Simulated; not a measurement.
CdS (P6_3mc), PBEsol, rigid bands: N_v = 6.39e19 cm⁻³ at 300 K and a hole conductivity mass of 1.45 mₑ along z (a = (4.12, 0.00, 0.00) Å; b = (-2.06, 3.57, 0.00) Å; c = (0.00, 0.00, 6.71) Å).

Problem. For 1e17 holes per cm³ at 300 K, place the Fermi level, estimate the Seebeck coefficient of a parabolic band with constant τ, and give mobility and conductivity for τ = 50 fs.

Solution. The level lies k_BT ln(N_v/p) = 0.167 eV above the valence-band maximum. S ≈ +(k_B/e)[ln(N_v/p) + 5/2] = 772 μV/K, against 779 μV/K from the full bands (mean over directions). μ = eτ/m = 60.6 cm²/(V·s) and σ = peμ = 0.972 S/cm. τ is assumed, not computed.

Band transport and this doping are assumed; polarons and phonon drag are left out. Spin-orbit coupling is left out; where it splits the top of the valence band, N_v and the p-type Seebeck coefficient come out somewhat high without it.
